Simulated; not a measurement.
Consider Ge in the diamond structure (space group Fd-3m, No. 227; a = 5.762 Å). Axes: x, y, z lie along the cube axes.

Method: PBE (plane waves to 420 eV, PAW, no spin-orbit coupling).

For the base:

```
Property                         Value
-----------------------------  -------
Pressure                       0.0 GPa
Shortest interatomic distance  2.495 Å
Band gap                          zero
```

Now apply this change: biaxial strain +2.08 %, plane normal [111], relaxed out of plane (Cartesian); in-plane vectors clamped, the third vector and the atoms free.

Q: Estimate the effect on the energy relative to the base.

A: The energy grows by 8.8 meV/atom.

Q: Predict the new pressure.

A: The pressure (mean of the normal stresses, compression positive) goes from zero to -1.8 GPa.

Q: What does the calculation give for the shortest interatomic distance after the change?

A: The shortest interatomic distance goes up by 0.006 Å to 2.501 Å.

Q: How does this affect the band gap?

A: The band gap is still zero.

Stability against distortions was not tested. The zero or small gap of Ge can change with the level of theory.

The program is a quantum-chemistry and plane-wave code.
